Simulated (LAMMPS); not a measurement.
Consider a symmetric tilt boundary about [001] in Ni (fcc), boundary plane (810) of one grain on (8-10) of the other (0 K).

All values are model results, not measurements: classical force field (static), pair style eam/alloy, file NiAlH_jea.eam.alloy (LAMMPS).

Starting crystal:

Ni has the cubic space group Fm-3m (No. 225), the fcc (Cu type) structure, Pearson symbol cF4. Conventional cell: a = b = c = 3.520 Å, α = β = γ = 90.00°. Ni on 4a has 12 Ni at 2.489 Å (cuboctahedral). (Neighbours: up to the widest gap in distance over summed covalent radii, below 1.35, at either atom.)

**Question.** Give the strongest segregation energy of Al (against a site inside a grain; negative favours the boundary) as this potential yields it.

**Answer.** strongest segregation energy of Al (against a site inside a grain; negative favours the boundary): -0.16 eV.
